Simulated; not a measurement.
## How the smallest direct gap on the k points sampled of MoSe2 (P6₃/mmc, No. 194, 12 atoms in the cell; start mp-1027692) moves with the method

No measured value is used here.

| level (code) | value (eV) |
|---|---|
| LDA | 1.46 |
| PBEsol+SOC | 1.42 |
| HSE06+SOC | 1.83 |
| PBE0 | (withheld) |

Problem. Some entries are withheld; supply them.

Solution. 
- PBE0, value (eV): 2.55

At these levels the smallest gap is indirect and lower: LDA 0.69, PBEsol+SOC 0.69, HSE06+SOC 1.20, PBE0 1.87 eV. Computed values are for a static lattice. Spin–orbit coupling is included only where a level's name says +SOC; with heavier elements it mostly lowers gaps and can invert bands. The crystal itself was run without spin with LDA, PBE0; a magnetic state was not tried in these runs. Values are at the PBE-D3(BJ) cell. Cutoffs and k meshes differ between the levels. The program's density-functional and Hartree–Fock values are scalar-relativistic unless marked +SOC, with PAW data made under PBE.

A start named mp-… is a Materials Project structure, which need not be a measured phase.
